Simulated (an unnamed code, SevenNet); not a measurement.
**ZrH2 (I4/mmm, No. 139): c axis length by level of theory**

No measured value is used here.

```
level (code)     value (Å)
---------------  ---------
SevenNet-0           4.400
LDA (unnamed code)         4.310
PBE (unnamed code)         4.417
PBE-D4 (unnamed code)      4.377
r²SCAN (unnamed code)      4.432
```

SevenNet-0, LDA, PBE, PBE-D4, r²SCAN: the relaxation could not lower the start's symmetry, so the cell can be a saddle point above a distorted one. The unnamed code's density-functional and Hartree–Fock values are scalar-relativistic unless marked +SOC, with PAW data made under PBE.

Machine-learned potentials (SevenNet-0) are trained on DFT data: a solid inside that data is no test of them.

The unnamed code is an electronic-structure program.
